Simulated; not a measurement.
## (Sn)7/(AlSb)7 zinc blende (110) superlattice on AlSb (the substrate's cell is 0.1 % off cubic on its mesh, so the two in-plane strains differ)

A (110) superlattice of 7 layers of Sn and 7 of AlSb (both in the zinc blende type), in-plane lattice that of AlSb; the cell holds Sn14Al7Sb7; the substrate's cell, relaxed on its own mesh, departs from cubic by 0.1 %.

The numbers are results of PBE (plane waves to 420 eV, PAW), not measurements. Spin–orbit coupling is left out; with elements this heavy it can move edges by tenths of an eV. Its k-point mesh 7×5×1, Fermi–Dirac width 0.01 eV.

The period comes out as 32.79 Å. The in-plane lattice vector is 4.404 Å. The strain of bulk Sn held on this lattice, in plane and along the normal is -6.47 and -6.59 %, then +6.09 %. The PBE gap of the superlattice over the mesh and listed points off it is closed, bands overlapping by 0.5 eV.

```yaml
crystal:
  lattice:
    - [4.40354, 0.00000, 0.00000]
    - [0.00000, 6.21988, 0.00000]
    - [0.00000, 0.00000, 32.79417]
  atoms:
    - { symbol: Sn, position: [0.00000, 0.99143, 0.00083] }
    - { symbol: Sn, position: [0.50000, 0.26817, 0.99619] }
    - { symbol: Sn, position: [0.50000, 0.47371, 0.07357] }
    - { symbol: Sn, position: [0.00000, 0.75049, 0.07483] }
    - { symbol: Sn, position: [0.00000, 0.97867, 0.15010] }
    - { symbol: Sn, position: [0.50000, 0.25515, 0.14990] }
    - { symbol: Sn, position: [0.50000, 0.47817, 0.22590] }
    - { symbol: Sn, position: [0.00000, 0.75456, 0.22590] }
    - { symbol: Sn, position: [0.00000, 0.97867, 0.30170] }
    - { symbol: Sn, position: [0.50000, 0.25515, 0.30190] }
    - { symbol: Sn, position: [0.50000, 0.47371, 0.37823] }
    - { symbol: Sn, position: [0.00000, 0.75049, 0.37697] }
    - { symbol: Sn, position: [0.00000, 0.99143, 0.45097] }
    - { symbol: Sn, position: [0.50000, 0.26817, 0.45561] }
    - { symbol: Al, position: [0.50000, 0.50521, 0.52411] }
    - { symbol: Sb, position: [0.00000, 0.75117, 0.52584] }
    - { symbol: Al, position: [0.00000, 0.00917, 0.59193] }
    - { symbol: Sb, position: [0.50000, 0.25704, 0.59156] }
    - { symbol: Al, position: [0.50000, 0.50635, 0.65878] }
    - { symbol: Sb, position: [0.00000, 0.75606, 0.65873] }
    - { symbol: Al, position: [0.00000, 0.00598, 0.72590] }
    - { symbol: Sb, position: [0.50000, 0.25606, 0.72590] }
    - { symbol: Al, position: [0.50000, 0.50635, 0.79302] }
    - { symbol: Sb, position: [0.00000, 0.75606, 0.79307] }
    - { symbol: Al, position: [0.00000, 0.00917, 0.85987] }
    - { symbol: Sb, position: [0.50000, 0.25704, 0.86024] }
    - { symbol: Al, position: [0.50000, 0.50521, 0.92769] }
    - { symbol: Sb, position: [0.00000, 0.75117, 0.92596] }
```
